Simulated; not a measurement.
A calculation on CdIn2O4 (Fd-3m, No. 227, 14 atoms in the cell; start mp-19803) returned lattice constant a 9.172 Å, formation enthalpy -1.746 eV/atom.

**Question.** Which level of theory produced these numbers?
A. LDA
B. r²SCAN+rVV10
C. PBE
D. PBE-D4

**Answer.** B, r²SCAN+rVV10

The others give: LDA 9.092 Å, -1.715 eV/atom; PBE 9.316 Å, -1.433 eV/atom; PBE-D4 9.247 Å, -1.527 eV/atom.

Unless a cell is named, each level is at its own relaxed cell (LDA 13.42, PBE 14.44, PBE-D4 14.12, r²SCAN+rVV10 13.78 Å³/atom).

Caveats: the relaxation could not lower the start's symmetry, so the cell can be a saddle point above a distorted one (LDA, PBE, PBE-D4, r²SCAN+rVV10). The program's density-functional and Hartree–Fock values are scalar-relativistic unless marked +SOC, with PAW data made under PBE.

A start named mp-… is a Materials Project structure, which need not be a measured phase.
